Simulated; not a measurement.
Convergence study of the k-point mesh for AuZn (P4mm, 2 atoms in the cell)

```xyz
2
Lattice="3.1406 0.0000 0.0000 0.0000 3.1406 0.0000 0.0000 0.0000 3.1406" Properties=species:S:1:pos:R:3 pbc="T T T"
Zn     1.5703     1.5703     1.6203
Au     0.0000     0.0000     0.0000
```

Method: PBE (plane waves, PAW).

Base settings: basis.ecutwfc = 420 eV; kpoints.mp_grid.grid = 11 11 11; hamiltonian.xc = pbe; hamiltonian.pseudopotentials = {kind: paw} (the program's default PAW files); scf.occupations.method = fermi_dirac; scf.occupations.width = 0.1 eV.

The second cell is the first with its lattice scaled by 0.98.

Only quantities that move along the ladder and can be compared are tabulated.

The count of work is k-points × plane waves × bands × iterations; it is no time. Core times come from one kind of shared machine, to one figure; runs under 30 s give none.

The starting cell has typed, rounded lattice constants, without a prior relaxation at this level. Its lattice was rescaled by up to half a per cent. One atom was moved a little off its site on purpose. In the base run, with a pressure of about 6 GPa the cell is away from its equilibrium volume at this level. The program's pressure includes its estimate of the finite-basis (Pulay) stress.

| kpoints.mp_grid.grid | free energy less the last step's (meV/atom) | energy of the compressed cell less the first (meV/atom) | pressure (GPa) | largest difference of a force vector from the last step's (eV/Å) | count of work / last | core time / last (rough) |
|---|---|---|---|---|---|---|
| 2 2 2 | 280.50 | 61.75 | 5.50 | 0.030 | 0.0023 | – |
| 3 3 3 | 101.82 | 48.66 | 3.70 | 0.019 | 0.0019 | – |
| 4 4 4 | 7.59 | 59.51 | 5.53 | 0.015 | 0.0058 | – |
| 5 5 5 | -7.85 | 65.44 | 6.51 | 0.003 | 0.0058 | – |
| 6 6 6 | 17.87 | 62.05 | 6.03 | 0.002 | 0.013 | – |
| 7 7 7 | -6.49 | 59.88 | 5.57 | 0.001 | 0.013 | – |
| 8 8 8 | -1.86 | 62.35 | 6.03 | 0.003 | 0.024 | – |
| 9 9 9 | 3.78 | 63.02 | 6.16 | 0.001 | 0.024 | – |
| 10 10 10 | -0.61 | 61.12 | 5.80 | 0.002 | 0.041 | – |
| 11 11 11 | -0.16 | 61.07 | 5.82 | 0.002 | 0.041 | – |
| 12 12 12 | -0.75 | 61.74 | 5.93 | 0.000 | 0.064 | – |
| 14 14 14 | 1.24 | 61.43 | 5.88 | 0.000 | 0.094 | – |
| 15 15 15 | -0.38 | 61.62 | 5.91 | 0.001 | 0.094 | – |
| 17 17 17 | 0.36 | 61.51 | 5.89 | 0.000 | 0.13 | – |
| 20 20 20 | 0.23 | 61.49 | 5.89 | 0.000 | 0.24 | – |
| 23 23 23 | 0.03 | 61.48 | 5.89 | 0.000 | 0.30 | 0.3 |
| 25 25 25 | 0.05 | 61.49 | 5.89 | 0.000 | 0.38 | 0.4 |
| 28 28 28 | 0.06 | 61.48 | 5.89 | 0.000 | 0.58 | 0.7 |
| 31 31 31 | 0.01 | 61.48 | 5.89 | 0.000 | 0.71 | 0.7 |
| 34 34 34 | 0.00 | 61.50 | 5.89 | 0.000 | 1.0 | 1 |

Coarsest kpoints.mp_grid.grid that holds the free energy within 2 meV/atom of the last step, with all finer ones: 10 10 10, at 0.041 of the last step's count of work; the step before is off by 3.8 meV/atom.

Coarsest kpoints.mp_grid.grid that holds the energy of the compressed cell less the first within 0.5 meV/atom of the last step, with all finer ones: 10 10 10, at 0.041 of the last step's count of work; the step before is off by 1.5 meV/atom.

Coarsest kpoints.mp_grid.grid that holds the pressure within 0.5 GPa of the last step, with all finer ones: 6 6 6, at 0.013 of the last step's count of work; the step before is off by 0.62 GPa.

The energy difference between the two cells stays within 1 meV/atom of the last step's from 10 10 10 on, the total only from 15 15 15 on: much of the error is common to both cells and cancels.

Keys are those of the program.
